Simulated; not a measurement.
## A short convergence ladder for NiAgO2 (R-3m, 4 atoms in the cell)

```yaml
crystal:
  lattice:
    - [1.50884, 0.87113, 6.19028]
    - [-1.50884, 0.87113, 6.19028]
    - [0.00000, -1.74226, 6.19028]
  atoms:
    - { symbol: Ni, position: [0.50000, 0.50000, 0.50000], spin: 2.0 }
    - { symbol: Ag, position: [0.00000, 0.00000, 0.00000] }
    - { symbol: O, position: [0.88809, 0.88809, 0.88809] }
    - { symbol: O, position: [0.11191, 0.11191, 0.11191] }
```
(The spins are starting values, not results.)

Base method: LDA (PW92), default PAW files made with PBE (plane waves).

Base settings: basis.ecutwfc = 420 eV; kpoints.mp_grid.grid = 9 9 9; hamiltonian.xc = lda; hamiltonian.pseudopotentials = {kind: paw} (the program's default PAW files); magnetization.spin_polarized = true; scf.occupations.method = gaussian; scf.occupations.width = 0.1 eV.

Core times come from one kind of shared machine, to one figure; runs under 30 s give none.

**The force threshold of a relaxation**

On NiAgO2 (R3m, 4 atoms in the cell): one atom moved by 0.15 angstrom.

In this ladder: relax = atoms.

The mesh stays at the base's, so the ladder's end is converged at best in this setting alone.

Only quantities that move along the ladder and can be compared are tabulated.

| relax.f_tol | largest force left (eV/Å) | relaxation steps | core time / last (rough) |
|---|---|---|---|
| 0.2 eV/Å | 0.0157 | 4 | 0.6 |
| 0.1 eV/Å | 0.0170 | 4 | 0.6 |
| 0.05 eV/Å | 0.0178 | 4 | 0.6 |
| 0.03 eV/Å | 0.0183 | 4 | 0.6 |
| 0.02 eV/Å | 0.0185 | 4 | 0.6 |
| 0.01 eV/Å | 0.0044 | 5 | 0.7 |
| 0.005 eV/Å | 0.0002 | 6 | 0.8 |
| 0.002 eV/Å | 0.0002 | 6 | 0.9 |
| 0.001 eV/Å | 0.0002 | 7 | 1 |

Coarsest relax.f_tol that holds the largest force left within 0.005 eV/Å of the last step, with all finer ones: 0.01 eV/Å; the step before is off by 0.018 eV/Å.

On the base run: the starting cell comes from a database of computed structures (which also holds hypothetical and non-ambient phases and stackings), without a prior relaxation at this level. Its lattice was rescaled by up to half a per cent. With one magnetic atom in the cell only a parallel order is possible. In the base run, with a pressure of about -20 GPa the cell is away from its equilibrium volume at this level. In the base run, forces exceed 1 eV/Å.

Keys are those of the program.
